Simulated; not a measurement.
A geometry from early in the relaxation of NH2 on the 1x1 (110) surface of bcc Ta, one in a 2x2 cell, started at the site 'hollow Ta-Ta-Ta'.

```yaml
crystal:
  lattice:
    - [5.74873, 0.00000, 0.00000]
    - [-1.91624, 5.41995, 0.00000]
    - [0.00000, 0.00000, 26.50000]
  atoms:
    - { symbol: Ta, position: [0.25000, 0.25000, 0.37116] }
    - { symbol: Ta, position: [0.25000, 0.75000, 0.37116] }
    - { symbol: Ta, position: [0.75000, 0.25000, 0.37116] }
    - { symbol: Ta, position: [0.75000, 0.75000, 0.37116] }
    - { symbol: Ta, position: [0.00000, 0.00000, 0.45545] }
    - { symbol: Ta, position: [0.00000, 0.50000, 0.45545] }
    - { symbol: Ta, position: [0.50000, 0.00000, 0.45545] }
    - { symbol: Ta, position: [0.50000, 0.50000, 0.45545] }
    - { symbol: Ta, position: [0.25126, 0.25118, 0.54563] }
    - { symbol: Ta, position: [0.24758, 0.75050, 0.54404] }
    - { symbol: Ta, position: [0.75101, 0.25304, 0.54404] }
    - { symbol: Ta, position: [0.74854, 0.75117, 0.54388] }
    - { symbol: Ta, position: [0.99188, 0.99257, 0.63185] }
    - { symbol: Ta, position: [0.99534, 0.50961, 0.62976] }
    - { symbol: Ta, position: [0.50221, 0.00300, 0.62577] }
    - { symbol: Ta, position: [0.50302, 0.51021, 0.63133] }
    - { symbol: N, position: [0.17534, 0.29766, 0.68717] }
    - { symbol: H, position: [0.32042, 0.28955, 0.70921] }
    - { symbol: H, position: [0.04811, 0.32546, 0.71187] }
```

Set-up: 19 atoms, 6.8 Å thick at the start under the adsorbate (thin: gaps and levels are the slab's own); mesh 5x5x1; 0.1 eV smearing; dipole correction on; one frame; no symmetry held; no spin, no spin-orbit, no U, no dispersion correction.

Which of the free atoms feel forces over three tenths of the largest with PBE, and what are they? Held atoms (counted from 1): 1, 2, 3, 4, 5, 6, 7, 8.



```tsv
atom	Fx (eV/Å)	Fy	Fz
N17	-0.14	-0.20	-0.33
Ta13	0.00	0.34	0.21
H19	0.14	0.05	0.17
Ta14	0.08	-0.13	-0.10
H18	-0.04	-0.02	0.15
```
